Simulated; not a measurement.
OH on several surfaces, from the starting site that ends strongest in PBE, against H2O(g) − ½ H2(g): adsorption energy (eV) by functional, in the program (plane waves, PAW). All structures are PBE's; the other columns are single points with references at the same level. No spin-orbit coupling, Hubbard U or dispersion. The rows are a random draw from the class, without slabs that broke up and higher cuts of a face. Sites are named by where OH started; it can shift towards a neighbouring site as it relaxes, so a label such as top Ag doesn't show the preferred site.

Host crystal: rock-salt TiC, a metal or without a clear band gap (PBE).

```
system                                                                         PBE (eV)  r2SCAN (eV)
-----------------------------------------------------------------------------  --------  -----------
fcc Ag (111), top Ag, 30 Å² an adsorbate                                           0.70         0.39
bcc Ta (110), hollow Ta-Ta-Ta, 31 Å² an adsorbate                                 -1.80        -2.22
fcc Cu (111), hollow Cu-Cu-Cu over Cu at depth 4.1 Å, 23 Å² an adsorbate           0.29        -0.05
hcp Ti (0001), hollow Ti-Ti-Ti, 30 Å² an adsorbate                                -2.52        -3.00
fcc Cu (100), bridge Cu-Cu, 26 Å² an adsorbate                                     0.01        -0.27
rock-salt TiC (100) (cut with C + Ti on top), bridge C-Ti, 38 Å² an adsorbate      0.57         0.41
bcc W (110), bridge W-W, 29 Å² an adsorbate                                       -0.99        -1.20
fcc Al (111), bridge Al-Al, 28 Å² an adsorbate                                    -0.73            ?
```

Task: Fit a straight line y = a·x + b by least squares to the 7 complete rows (x: PBE (eV); y: r2SCAN (eV)).

Result: the means are x̄ = -0.5343 and ȳ = -0.8486; Σ(x − x̄)² = 9.4714 and Σ(x − x̄)(y − ȳ) = 10.060, so a = 1.062 and b = ȳ − a·x̄ = -0.281. The largest residual is 0.133.

Task: What does the line predict for the withheld row, fcc Al (111), bridge Al-Al, 28 Å² an adsorbate, and what did the calculation give?

Result: the line gives -1.06; the calculation gave -0.89, a miss of 0.17, larger than any residual of the fitted rows.

The program is an electronic-structure code.
